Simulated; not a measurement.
Starting geometry of a relaxation of a model of amorphous Si₃₀N₄₁Sc, as a machine-learned potential (CHGNet) left it. It is a model cell: composition and starting density were chosen by hand, and all elements were melted together.

```
ScN41Si30
1.0
    9.33391     0.00000     0.00000
    0.00000     9.33391     0.00000
    0.00000     0.00000     9.33391
Si N Sc
30 41 1
Cartesian
  5.48998   4.60377   8.89909
  7.54772   5.27543   1.73462
  8.23515   6.99658   5.80503
  2.76285   5.50416   3.78679
  1.15304   8.30306   3.37538
  0.45467   9.01828   6.97809
  4.06130   5.43514   6.11055
  8.57416   3.27639   3.77281
  1.48765   5.98247   6.81358
  3.11495   3.03894   7.31762
  6.66025   4.58010   5.90886
  4.08875   0.39495   1.24753
  2.07492   2.86025   2.36401
  6.08965   2.60926   1.98922
  8.34754   5.05264   8.13360
  1.55409   1.00770   0.18435
  8.68116   1.11944   2.17468
  4.77591   7.65075   8.35706
  1.62972   1.42192   4.96658
  0.73038   3.02988   9.20521
  8.00112   8.00816   2.78793
  5.67836   0.35508   3.57841
  6.66672   0.03276   6.64052
  1.08443   5.62830   0.89279
  4.18157   2.99607   4.49046
  5.31854   7.27422   5.25688
  0.40119   5.88664   3.77682
  2.08212   7.87054   8.50911
  5.66604   1.57210   8.41595
  8.46407   2.42325   6.72000
  2.05083   9.27895   4.29330
  7.31020   0.17884   3.02981
  4.13511   6.37698   4.30635
  1.47439   3.97407   1.15443
  5.50123   1.45001   0.80996
  1.74384   7.78568   6.75031
  9.07344   5.91824   6.84474
  8.67818   5.54449   0.44497
  8.61051   4.84908   3.08414
  6.78426   6.25012   5.27347
  7.00871   1.62882   7.22936
  2.65931   1.36594   1.53100
  0.36365   1.27602   6.18548
  4.57398   6.93115   6.76518
  5.21513   2.04730   3.47027
  4.66921   8.76898   2.52615
  6.72105   4.81140   7.66080
  5.70881   8.96470   5.17693
  6.97591   6.81228   2.20858
  3.20603   3.88245   3.27559
  1.63657   6.42430   2.56297
  5.05879   4.12436   5.48864
  1.51306   5.48854   4.97290
  3.50989   8.52166   9.29804
  0.78435   2.35302   3.58203
  2.79196   4.74158   6.98796
  0.10248   8.79644   2.11815
  2.04330   2.25104   8.38233
  7.71260   2.51991   2.52745
  3.05082   2.27892   5.64782
  0.10670   1.72046   0.75771
  9.02062   3.48562   7.96501
  4.68607   3.09429   8.21044
  4.98503   6.21979   9.31895
  0.87323   9.04414   8.66922
  8.14404   8.47685   6.62286
  8.99848   7.40174   4.19756
  6.14458   4.22924   1.25104
  5.62394   9.12625   7.97350
  7.92677   3.44665   5.37798
  1.74579   6.25924   8.82346
  4.93126   6.78314   2.03136
```

Method: PBE, scalar-relativistic without spin-orbit coupling (plane waves to 420 eV, PAW). Sampling: the zone centre alone; Fermi-Dirac width 0.02 eV; no spin polarisation. The cell is held.

Bonds are counted up to Si-Si 2.60 Å, Si-N 2.26 Å, Si-Sc 2.93 Å, N-N 1.70 Å, N-Sc 2.65 Å, Sc-Sc 3.41 Å. Two cations that share two anions don't count as bonded, nor two that share one unless they lie closer than Si-Si 2.38 Å, Si-Sc 2.85 Å, Sc-Sc 3.32 Å.

### Question
What does the relaxation do?

### Answer
The energy falls by 6 meV/atom in 11 steps, and the largest force component goes from 1.58 to 0.021 eV/Å. The calculation finished and met its thresholds. Stress components of up to 3.4 GPa stay. Mean coordination at one set of cut-offs (metal atoms count anions alone where O, N, F or Cl are present): Si 4.03 to 4.03, N 3.05 to 3.05, Sc 4.00 to 4.00. A later run seeded with moments lost them.

### Question
Which 6 atoms move most, and how (Å, apart from the cell's own change and a common shift)?

### Answer

```
atom     dx     dy     dz
----  -----  -----  -----
Si17  -0.07  -0.03  -0.05
N32   -0.03   0.01  -0.09
N48    0.08  -0.02  -0.02
Si20  -0.04   0.07   0.02
N62    0.04   0.06  -0.03
Sc72  -0.02   0.01  -0.07
```
